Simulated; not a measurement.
WSi2, response to strain

Start from WSi$_{2}$ (space group I4/mmm, No. 139; a = 3.229 Å, c = 7.870 Å; relaxed with 0.1 eV smearing). Axes: x, y, z lie along a, b, c of the conventional cell.

Strains are applied to the cell and any free atomic positions relax; under biaxial strain the out-of-plane vector relaxes too.

Level of theory: PBE/PAW, without spin-orbit coupling, earlier PAW set.

Candidates:
(a) isotropic strain −5.62 %
(b) strain tensor (xx, yy, zz, yz, xz, xy) = (+0.75, −2.06, −2.75, +0.55, +1.11, −0.44) %
(c) strain tensor (xx, yy, zz, yz, xz, xy) = (+0.78, −2.60, +2.67, +1.00, −0.63, −1.19) %
(d) biaxial strain +0.51 %, plane normal [001], relaxed out of plane

Notes on the quantities. energy relative to the base: free energy F.

Task: Order them by energy relative to the base, lowest first.

Result: (d) biaxial strain +0.51 %, plane normal [001], relaxed out of plane (+1.1 meV/atom), (c) strain tensor (xx, yy, zz, yz, xz, xy) = (+0.78, −2.60, +2.67, +1.00, −0.63, −1.19) % (+31 meV/atom), (b) strain tensor (xx, yy, zz, yz, xz, xy) = (+0.75, −2.06, −2.75, +0.55, +1.11, −0.44) % (+35 meV/atom), (a) isotropic strain −5.62 % (+0.323 eV/atom)

Whether these cells are dynamically stable was not tested. The final runs are not spin-polarised.
